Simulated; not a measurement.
**Zn on the Ga site + 1 H in wurtzite GaN**

The numbers are results of PBE, PAW (plane waves to 420 eV), not measurements. Details: 96-site cell; 2×2×2 shifted k-points; start: the Ga site; H at the bond centre; flagged in the runs: a host whose relaxation on this sampling wasn't shown to rest.

Neighbours after relaxation, in Å: of the Zn atom: H 1.84, N 1.95, N 1.95, N 1.95; of the H atom: N 1.02, Zn 1.84, Ga 2.38, Ga 2.42, Ga 2.42.

The name describes the start; the neighbours show where the atoms ended.

```
charge         moment (μB)  largest move off a lattice site (Å)
------  ------------------  -----------------------------------
0       not spin-polarised                                 0.60
```

This is the relaxed structure from one start, not shown to be the lowest site for H.

Flagged in the runs: a host whose relaxation on this sampling wasn't shown to rest.
